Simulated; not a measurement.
A run: a single point on wurtzite CdS with a change (P = 7 GPa, where real CdS takes the rock-salt structure; the wurtzite phase was kept), its geometry relaxed with PBE without spin-orbit coupling; plane-wave PAW DFT at the PBE level (420 eV), spin-orbit coupling included.

Input:

Input:
```yaml
crystal:
  lattice:
    - [4.0513946846, 0, 0]
    - [-2.0256973423, 3.5086107176, 0]
    - [0, 0, 6.6043266606]
  atoms:
    - { symbol: Cd, position: [0.3333333333, 0.6666666667, 0.9994509718], spin: 0 }
    - { symbol: Cd, position: [0.6666666667, 0.3333333333, 0.4994509718], spin: 0 }
    - { symbol: S, position: [0.3333333333, 0.6666666667, 0.3753490282], spin: 0 }
    - { symbol: S, position: [0.6666666667, 0.3333333333, 0.8753490282], spin: 0 }
basis: { ecutwfc: 420, ecutrho_ratio: 4, xc_grid: 2, fft_grid_basis: typed }
kpoints: { mp_grid: { grid: [9, 9, 5] } }
hamiltonian:
  xc: pbe
  dispersion: none
  pseudopotentials: { kind: paw }
magnetization: { noncollinear: true, spin_orbit: true }
scf: { occupations: { method: fermi_dirac, width: 0.05 }, convergence: { dr2_threshold: 0.0000000004 } }
output: { forces: true, stress: true }
checkpoint: { write: state.ck, write_every: 1000 }
```

Output (explanatory and most iteration lines left out):

```
Pseudopotential: Cd, paw_fr, valence charge 20
Pseudopotential: S, paw_fr, valence charge 6
non-collinear run that drives no moment, with spin-orbit …
Crystal: 4 atoms, lattice volume = 93.879 Å³
Basis set: ecut = 420 eV, 1811 PW (Γ), exchange–correlation on 60×60×90 points (8 copies of the dense FFT grid, shifted against one another)
Bands: 64, of which v1, the nominal top of the filled ones, is band 52 counted from 1 (51 counted from 0)
Symmetry: 12 space group operations + 12 with time reversal
k-points: 36 of 405 (time reversal used)
Functional: x = pbe(κ = 0.804, μ = 0.2195149727645171), c = pbe(β = 0.06672455060314922)
SCF iter   1: F=—  HF=-18321.025594 eV  |F-HF|=—  |Δ(HF+E_count)|=         —  Δρ=3.00e-2  dr2=7.55e-1  dr2_m=0.00e0 (ungated)  ethr=3.10e-3  |M|=0.00e0 ∫|m|=0.00e0 μB  |m|>n=0.0e0 m-floor=0.0e0 τ_xc=0.0e0  β_m=0.30  ⟨swp⟩=8.2  Hψ=11384  notcnv=0  defer=27
spin=Noncollinear: Resta preconditioning applied to the charge; magnetization (m_x, m_y, m_z) channels mix plain (no charge-response kernel on spin).
SCF iter   2: F=—  HF=-18320.904154 eV  |F-HF|=—  |Δ(HF+E_count)|=   1.21e-1  Δρ=1.99e-2  dr2=3.35e-1  dr2_m=0.00e0 (ungated)  ethr=1.45e-3  |M|=0.00e0 ∫|m|=0.00e0 μB  |m|>n=0.0e0 m-floor=0.0e0 τ_xc=0.0e0  β_m=0.57  ⟨swp⟩=1.1  Hψ=2670  notcnv=0  defer=95
SCF 1 converged in 10 iterations: F = -18320.849827 eV  dr2 = 5.77e-11
SCF converged after 10 iterations
Magnetization: |M| = 0.0000 μB,  M = (+0.0000, +0.0000, +0.0000) μB
Absolute magnetization: 0.0000 μB (∫|m|)
Free energy (F): -18320.849827 eV
Internal energy: -18320.849827 eV  (E = F + TS)
E sigma→0 (E₀):  -18320.849827 eV
Entropy (-TS):   -0.000000 eV (-0.000 meV/atom)
Fermi energy:    8.434403 eV
--- Forces (eV/Å), atoms counted from 1 ---
  atom   1  Cd     0.00000000     0.00000000     0.00039317
  atom   2  Cd     0.00000000     0.00000000     0.00039317
  atom   3  S      0.00000000     0.00000000    -0.00039406
  atom   4  S      0.00000000     0.00000000    -0.00039406
--- Stress (GPa, compression-positive) ---
        6.932397       0.000000       0.000000
        0.000000       6.932397       0.000000
        0.000000      -0.000000       6.932984
  P = ⅓ Tr σ = 6.9326 GPa (69.326 kbar)
```

Some levels are single points on a geometry relaxed with another level. Relaxations can't break the symmetry they start with, and stability was not tested.
